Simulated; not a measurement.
**Ni2Si: response to strain**

The reference is Ni$_{2}$Si (space group P6_3/mmc, No. 194; non-magnetic).

```yaml
crystal:
  lattice:
    - [3.86859, 0.00000, 0.00000]
    - [-1.93429, 3.35029, 0.00000]
    - [0.00000, 0.00000, 4.91668]
  atoms:
    - { symbol: Si, position: [0.66667, 0.33333, 0.25000] }
    - { symbol: Si, position: [0.33333, 0.66667, 0.75000] }
    - { symbol: Ni, position: [0.33333, 0.66667, 0.25000] }
    - { symbol: Ni, position: [0.66667, 0.33333, 0.75000] }
    - { symbol: Ni, position: [0.00000, 0.00000, 0.50000] }
    - { symbol: Ni, position: [0.00000, 0.00000, 0.00000] }
```

Cartesian axes are those of the cell as printed.

Strains are applied to the cell and any free atomic positions relax; under biaxial strain the out-of-plane vector relaxes too.

Level of theory: PBEsol, without spin-orbit coupling.

Notes on the quantities. pressure: mean of the normal stresses, compression positive; energy relative to the base: free energy F.

```json
[
 {"change": "base", "pressure": "0.0 GPa", "volume per atom": "10.62 Å³", "energy relative to the base": "0 meV/atom"},
 {"change": "biaxial strain +4.81 %, plane normal [001], relaxed out of plane", "pressure": "-13.5 GPa", "volume per atom": "11.38 Å³", "energy relative to the base": "–"},
 {"change": "isotropic strain +5.86 %", "pressure": "-26.2 GPa", "volume per atom": "12.60 Å³", "energy relative to the base": "+190 meV/atom"},
 {"change": "uniaxial strain ε_xx = +1.63 %", "pressure": "-3.7 GPa", "volume per atom": "10.79 Å³", "energy relative to the base": "+3.0 meV/atom"},
 {"change": "tensor shear ε_xy = +2.51 %", "pressure": "0.6 GPa", "volume per atom": "10.61 Å³", "energy relative to the base": "+4.7 meV/atom"}
]
```

Without a gap, meshes like the base's 14×14×10 leave anisotropic stresses uncertain by several tenths of a GPa, and small strain energies with them. No phonon test of stability was made. Starting moments died away, wholly or in part, for the base; another magnetic solution may exist. The final runs are not spin-polarised.
